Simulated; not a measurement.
Antifluorite Na2O, treated with RPBE (plane waves, PAW).

Numerical settings: plane-wave cutoff 520 eV, 10×10×10 k mesh, Fermi–Dirac smearing 0.01 eV, scalar-relativistic PAW data made under PBE.

The cell has the measured lattice parameters. Conventional cell: a = 5.5500 Å, b = 5.5500 Å, c = 5.5500 Å, α = 90.00°, β = 90.00°, γ = 90.00°.

```xyz
3
Lattice="0.0000 2.7750 2.7750 2.7750 0.0000 2.7750 2.7750 2.7750 0.0000" Properties=species:S:1:pos:R:3 pbc="T T T"
Na     1.3875     1.3875     1.3875
Na     4.1625     4.1625     4.1625
O      0.0000     0.0000     0.0000
```

**Question.** List the 11 lowest band energies at Γ above −25 eV (eV, relative to the valence band maximum), grouping those that round alike.

**Answer.** At Γ: -22.06 (×3), -21.86 (×3), -14.74, -0.01 (×3), 2.12.

Note: cell and atoms aren't relaxed at this level (pressure 3.6 GPa).

The program is a first-principles code.
